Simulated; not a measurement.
Adsorption energy and surface dipole of F on the 1x1 (0001) surface of Ti3Al (cut with top plane Al + 3 Ti), one in a 1x1 cell, started at the site 'hollow Al-Ti-Ti over Ti at depth 2.3 Å', worked from the runs' numbers; total energies count from the potentials' own zero.

Host crystal: Ti3Al, a metal or without a clear band gap (PBE).

Method: r2SCAN, at the PBE geometry (plane waves to 500 eV, PAW).

Slab: 17 atoms, 7.1 Å thick at the start under the adsorbate (thin: gaps and levels are the slab's own); k 6x6x1, smearing 0.1 eV, dipole-corrected; single point; on the structure that PBE left under its start's symmetry; no spin, no spin-orbit, no U, no dispersion correction. At the end it is bonded to 3 Ti. In PBE it is, or lies within 0.03 eV of, the lowest of the starts that converged; the order may differ at this level.

| quantity | value |
|---|---|
| slab with the adsorbate | -33024.184 eV |
| clean slab, same cell and mesh | -32211.325 eV |
| reference, ½ F2(g) | -806.853 eV |
| area of the cell | 28.69 Å² |
| change of the step from the bottom to the top vacuum level | -0.210 eV |

Problem. What is the adsorption energy against this reference?

Solution. E(slab + adsorbate) − E(slab) − E(reference) = -6.01 eV, so in this state the adsorbate is more stable than in the reference, at a coverage of 3.49 a nm².

Problem. What dipole does adsorption add to the slab along the outward normal (Helmholtz relation, ε₀ = 0.005526 e/(V·Å))?

Solution. p = −ε₀·A·ΔV = 0.033 e·Å = 0.16 D; its positive end points to the vacuum, which lowers the vacuum level.
